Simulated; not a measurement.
**Ru₃Si (model structure, started from the A15 type, Pm-3n, No. 223, 8 atoms in the cell): formation enthalpy by level of theory**

No measured value is used here.

| level (code) | value (eV/atom) |
|---|---|
| PBE | 0.166 |
| PBEsol | 0.152 |
| PBE-D3(BJ) | 0.133 |

Each level is taken at its own relaxed cell. The program's density-functional and Hartree–Fock values are scalar-relativistic unless marked +SOC, with PAW data made under PBE.

A model structure was made by putting elements into a prototype or built by hand; it is no filed structure, need not be a known phase, and can be a saddle point held by its symmetry.

The program is a first-principles code.
